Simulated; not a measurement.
Starting geometry of a relaxation of a model of amorphous Si24O48 on monolayer 1H MoS2 (0001), as a machine-learned potential (CHGNet) left it. It is a model cell: composition and starting density were chosen by hand.

```
CELL_PARAMETERS angstrom
      9.55421     0.00000     0.00000
      0.00000    11.03225     0.00000
      0.00000     0.00000    18.50788
ATOMIC_POSITIONS crystal
  Mo 0.99977 0.16688 0.10053
  Mo 0.16591 0.41825 0.10135
  Mo 0.00030 0.66625 0.10213
  Mo 0.16654 0.91678 0.10229
  Mo 0.33281 0.16696 0.10115
  Mo 0.49912 0.41673 0.09992
  Mo 0.33202 0.66620 0.10290
  Mo 0.49987 0.91652 0.10192
  Mo 0.66602 0.16640 0.10000
  Mo 0.83246 0.41626 0.09986
  Mo 0.66638 0.66605 0.10172
  Mo 0.83382 0.91656 0.10180
  S  0.16682 0.08281 0.01671
  S  0.00031 0.33369 0.01582
  S  0.16678 0.58459 0.01700
  S  0.00077 0.83333 0.01748
  S  0.49847 0.08283 0.01671
  S  0.33178 0.33347 0.01612
  S  0.49882 0.58458 0.01688
  S  0.33282 0.83293 0.01795
  S  0.83349 0.08245 0.01609
  S  0.66573 0.33306 0.01506
  S  0.83317 0.58396 0.01654
  S  0.66720 0.83228 0.01814
  S  0.16591 0.08469 0.18601
  S  0.99855 0.33311 0.18495
  S  0.16479 0.58054 0.18585
  S  0.99959 0.83413 0.18614
  S  0.50016 0.08410 0.18569
  S  0.33331 0.33393 0.18539
  S  0.50003 0.58170 0.18611
  S  0.33369 0.83407 0.18680
  S  0.83288 0.08446 0.18533
  S  0.66511 0.33279 0.18374
  S  0.83238 0.58137 0.18544
  S  0.66670 0.83297 0.18630
  Si 0.41599 0.24948 0.68070
  Si 0.01231 0.85882 0.77734
  Si 0.32610 0.32541 0.52060
  Si 0.25540 0.00748 0.73499
  Si 0.10898 0.69078 0.53481
  Si 0.26204 0.47244 0.74011
  Si 0.50423 0.98734 0.55897
  Si 0.20563 0.93193 0.58252
  Si 0.46205 0.56438 0.45327
  Si 0.02698 0.68238 0.37246
  Si 0.86881 0.44425 0.40195
  Si 0.48634 0.13030 0.43743
  Si 0.48232 0.85094 0.81677
  Si 0.50741 0.85061 0.42019
  Si 0.71808 0.91120 0.80539
  Si 0.67537 0.07893 0.67612
  Si 0.02697 0.49248 0.63502
  Si 0.88064 0.72319 0.64354
  Si 0.64402 0.72203 0.54258
  Si 0.00392 0.31748 0.51733
  Si 0.64076 0.36510 0.39343
  Si 0.90582 0.05704 0.54778
  Si 0.25865 0.66444 0.79901
  Si 0.81052 0.84933 0.43378
  O  0.57878 0.20066 0.69013
  O  0.77491 0.37652 0.33707
  O  0.12507 0.67950 0.30476
  O  0.16528 0.30269 0.54170
  O  0.83791 0.96374 0.48846
  O  0.38258 0.36831 0.73159
  O  0.38590 0.73560 0.84050
  O  0.76084 0.73038 0.48088
  O  0.59660 0.92512 0.86976
  O  0.22306 0.79999 0.54452
  O  0.96568 0.74887 0.56900
  O  0.30110 0.14319 0.70535
  O  0.13615 0.57048 0.58424
  O  0.33796 0.01084 0.55139
  O  0.93632 0.82477 0.70023
  O  0.43882 0.98916 0.40795
  O  0.66443 0.87055 0.38694
  O  0.44234 0.71067 0.41699
  O  0.54810 0.60410 0.52782
  O  0.57787 0.09221 0.51023
  O  0.89750 0.58057 0.37652
  O  0.10053 0.98856 0.77437
  O  0.35085 0.46437 0.48910
  O  0.52820 0.47987 0.38805
  O  0.40931 0.29447 0.59610
  O  0.73331 0.03149 0.75352
  O  0.11831 0.74955 0.80156
  O  0.74057 0.41101 0.46269
  O  0.22862 0.52090 0.82456
  O  0.10669 0.65719 0.45107
  O  0.56512 0.97965 0.63939
  O  0.92659 0.18742 0.50916
  O  0.91412 0.58624 0.67220
  O  0.12156 0.42629 0.69716
  O  0.71211 0.73406 0.62222
  O  0.94283 0.81553 0.38493
  O  0.30646 0.61535 0.71641
  O  0.37811 0.95678 0.78706
  O  0.61447 0.81073 0.76225
  O  0.24148 0.91349 0.66732
  O  0.53909 0.84995 0.51782
  O  0.35760 0.21916 0.46006
  O  0.80676 0.08325 0.61911
  O  0.00682 0.38055 0.43695
  O  0.93839 0.39818 0.58407
  O  0.58462 0.22347 0.38994
  O  0.05959 0.00405 0.57129
  O  0.87591 0.87298 0.83114
```

Level of theory: PBE, scalar-relativistic without spin-orbit coupling (plane waves to 420 eV, PAW). Sampling: the zone centre alone; Fermi-Dirac width 0.05 eV; no spin polarisation. The cell is held.

Bonds are counted up to Mo-Mo 3.04 Å, Mo-S 2.67 Å, Mo-Si 2.74 Å, Mo-O 2.42 Å, S-S 2.46 Å, S-Si 2.53 Å, S-O 2.05 Å, Si-Si 2.60 Å, Si-O 2.00 Å, O-O 1.58 Å. Two atoms other than O that share two O atoms don't count as bonded, nor two that share one unless they lie closer than Mo-Mo 2.95 Å, Mo-S 2.60 Å, Mo-Si 2.66 Å, S-S 2.25 Å, S-Si 2.31 Å, Si-Si 2.38 Å.

Q: What does the relaxation do?

A: The energy falls by 3 meV/atom in 12 steps, and the largest force component goes from 1.13 to 0.027 eV/Å. The run converged. Stress components of up to 2.8 GPa stay. Mean coordination at one set of cut-offs (metal atoms count anions alone where O, N, F or Cl are present; crystal and film together): Mo 0.00 to 0.00 (O neighbours alone; its bonds to S are left out), S 3.00 to 3.00, Si 4.00 to 4.00, O 2.00 to 2.00. A later run seeded with moments lost them.

Q: Which atoms move most, and how (Å, apart from the cell's own change and a common shift)?

A: 
Those of the MoS2 sheet, which slides almost rigidly against the glass. Its 36 atoms move nearly alike, so the order among them means little. Twelve of them:
```json
[
 {"atom": "Mo2", "dx": "-0.38", "dy": "-0.46", "dz": "-0.04"},
 {"atom": "S29", "dx": "-0.39", "dy": "-0.45", "dz": "-0.02"},
 {"atom": "S28", "dx": "-0.39", "dy": "-0.45", "dz": "-0.03"},
 {"atom": "S14", "dx": "-0.39", "dy": "-0.45", "dz": "-0.01"},
 {"atom": "S15", "dx": "-0.39", "dy": "-0.45", "dz": "-0.03"},
 {"atom": "S25", "dx": "-0.38", "dy": "-0.46", "dz": "-0.02"},
 {"atom": "Mo4", "dx": "-0.38", "dy": "-0.45", "dz": "-0.03"},
 {"atom": "S33", "dx": "-0.38", "dy": "-0.45", "dz": "-0.02"},
 {"atom": "Mo12", "dx": "-0.39", "dy": "-0.45", "dz": "-0.03"},
 {"atom": "Mo8", "dx": "-0.39", "dy": "-0.44", "dz": "-0.04"},
 {"atom": "Mo5", "dx": "-0.38", "dy": "-0.45", "dz": "-0.01"},
 {"atom": "S24", "dx": "-0.39", "dy": "-0.44", "dz": "-0.03"}
]
```
